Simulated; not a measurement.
Base system: K in the bcc (W type) structure (space group Im-3m, No. 229; a = 5.215 Å; relaxed with 0.1 eV smearing). Axes: x, y, z lie along the cube axes.

Level of theory: plane-wave PAW DFT at the PBEsol level (unnamed code 420 eV), no SOC.

Modification: biaxial strain −3.00 %, plane normal [001], relaxed out of plane (Cartesian); in-plane vectors clamped, the third vector and the atoms free.

Question: How does this affect the in-plane stress and ratio −ε⊥/ε∥?

Answer: The mean in-plane stress (compression positive) comes out as only 0.02 GPa, as K is very soft (the unstrained cell keeps a residual 0.01 GPa at the same settings); the ratio −ε⊥/ε∥ comes out as about 2.

Stability against distortions was not tested.
